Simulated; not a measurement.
**Zinc-blende CaO (model structure): equilibrium lattice constant a by level of theory**

No measured value is used here.

```csv
level (code),value (Å)
LDA,5.116
PBE,5.243
PBEsol,5.180
PBE-D3(BJ),5.199
PBE-D4,5.212
rVV10,5.240
r²SCAN,5.212
HSE06,5.215
```

HSE06 was run on an 8×8×8 k mesh, the other levels on 14×14×14. The program's density-functional and Hartree–Fock values are scalar-relativistic unless marked +SOC, with PAW data made under PBE.

A model structure was made by putting elements into a prototype or built by hand; it is no filed structure, need not be a known phase, and can be a saddle point held by its symmetry.

The program is a quantum-chemistry and plane-wave code.
